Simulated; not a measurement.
**(Ga,Zn)(As,Se) alloys, zinc blende start, 32-atom cells**

Cells and atoms relaxed. Order is of the mixed sites (0 random, negative unlike neighbours favoured); cells of high symmetry are ordered arrangements. Sheared cells and those that changed their type are left out. Enthalpies are against end members in the zinc blende type.

Level of theory: PBE (plane waves to 420 eV, PAW). Scalar-relativistic, without spin–orbit coupling; PBE gaps are too small against experiment.

| site fractions | space group | order in the first shell | volume (Å³/atom) | mixing enthalpy (meV a site of the first mixed sublattice) | PBE gap (eV) |
|---|---|---|---|---|---|
| (1) Ga 0.125, Zn 0.875, As 0.125, Se 0.875 | Cm | -0.05 | 23.80 | 106 | 0.41 |
| (2) Ga 0.375, Zn 0.625, As 0.375, Se 0.625 | P1 | -0.07 | 23.92 | 160 | 0.07 |
| (3) Ga 0.500, Zn 0.500, As 0.500, Se 0.500 | P1 | -0.08 | 23.95 | 156 | 0.09 |
| (4) Ga 0.500, Zn 0.500, As 0.500, Se 0.500 | P1 | 0.00 | 23.99 | 168 | 0.11 |
| (5) Ga 0.500, Zn 0.500, As 0.500, Se 0.500 | Pmm2 | -0.33 | 23.85 | 132 | 0.26 |
| (6) Ga 0.500, Zn 0.500, As 0.500, Se 0.500 | P1 | -0.04 | 23.98 | 164 | 0.09 |
| (7) Ga 0.750, Zn 0.250, As 0.750, Se 0.250 | P1 | -0.06 | 23.98 | 139 | 0.02 |
